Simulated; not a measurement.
**A computed series for ZnGeP2: response to strain**

The reference is ZnGeP2 in the chalcopyrite structure (space group I-42d, No. 122).

```xyz
8
Lattice="-2.7500 2.7500 5.4226 2.7500 -2.7500 5.4226 2.7500 2.7500 -5.4226" Properties=species:S:1:pos:R:3 pbc="T T T"
Zn     0.0000     2.7500     2.7113
Zn     0.0000     0.0000     0.0000
Ge     2.7500     0.0000     2.7113
Ge     0.0000     0.0000     5.4226
P      1.3750     1.3932    -1.3556
P      1.3750     1.3568     4.0669
P      4.1068     1.3750     1.3556
P     -1.3568     1.3750     6.7782
```

Cartesian axes are those of the cell as printed.

Strains are applied to the cell and any free atomic positions relax.

The values are results of PBE (PAW, spin-orbit coupling left out), earlier PAW set, not measurements.

Notes on the quantities. pressure: mean of the normal stresses, compression positive; band gap: an upper bound: an edge found on the path is not a true extremum; the base alone; energy relative to the base: free energy F.

```
case                             pressure  band gap  volume per atom  energy relative to the base          space group
------------------------------  ---------  --------  ---------------  ---------------------------  -------------------
base                             0.00 GPa   1.14 eV         20.50 Å³                   0 meV/atom      I-42d (No. 122)
isotropic strain −0.84 %         2.00 GPa   1.19 eV         19.99 Å³                +3.1 meV/atom      I-42d (No. 122)
uniaxial strain ε_xx = −4.66 %   3.91 GPa   0.88 eV         19.55 Å³                 +17 meV/atom  I2_12_12_1 (No. 24)
uniaxial strain ε_xx = +2.02 %  -1.42 GPa   1.01 eV         20.92 Å³                +3.1 meV/atom  I2_12_12_1 (No. 24)
uniaxial strain ε_zz = +4.69 %  -3.08 GPa   0.78 eV         21.47 Å³                 +16 meV/atom      I-42d (No. 122)
tensor shear ε_yz = −1.33 %      0.03 GPa   0.95 eV         20.50 Å³                +2.8 meV/atom           C2 (No. 5)
```

Whether these cells are dynamically stable was not tested.
